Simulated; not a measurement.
Where the default PAW files enter, the runs use the earlier of the program's two default sets.

**Evanescent states of CsI (Pm-3m, CsCl type, 2 atoms a cell, 50.8 Å³ an atom) along the normal of (111)**

These are r2SCAN (plane waves, PAW) values and carry that method's errors.

The gap is the functional's own, uncorrected, and κ follows it; spin-orbit coupling is left out.

Energies count from the valence-band top; κ is the least over a 6×6 mesh across the current.

| E (eV) | κ (1/Å) | where |
|---|---|---|
| 0.10 | 0.160 | Γ |
| 0.32 | 0.213 | Γ |
| 0.53 | 0.245 | Γ |
| 0.73 | 0.267 | Γ |
| 0.94 | 0.283 | Γ |
| 1.16 | ___ | Γ |
| 1.36 | ___ | Γ |
| 1.57 | ___ | Γ |
| 1.78 | ___ | Γ |
| 2.00 | ___ | Γ |
| 2.21 | ___ | Γ |
| 2.42 | ___ | Γ |
| 2.62 | ___ | Γ |
| 2.83 | ___ | Γ |
| 3.04 | ___ | Γ |
| 3.25 | ___ | Γ |
| 3.46 | 0.237 | Γ |
| 3.67 | 0.215 | Γ |
| 3.88 | 0.185 | Γ |
| 4.09 | 0.145 | Γ |
| 4.30 | 0.079 | Γ |

Question: Complete the blanks.

Answer: 
- 1.16, κ (1/Å): 0.294
- 1.36, κ (1/Å): 0.301
- 1.57, κ (1/Å): 0.305
- 1.78, κ (1/Å): 0.307
- 2.00, κ (1/Å): 0.306
- 2.21, κ (1/Å): 0.303
- 2.42, κ (1/Å): 0.298
- 2.62, κ (1/Å): 0.291
- 2.83, κ (1/Å): 0.282
- 3.04, κ (1/Å): 0.270
- 3.25, κ (1/Å): 0.256
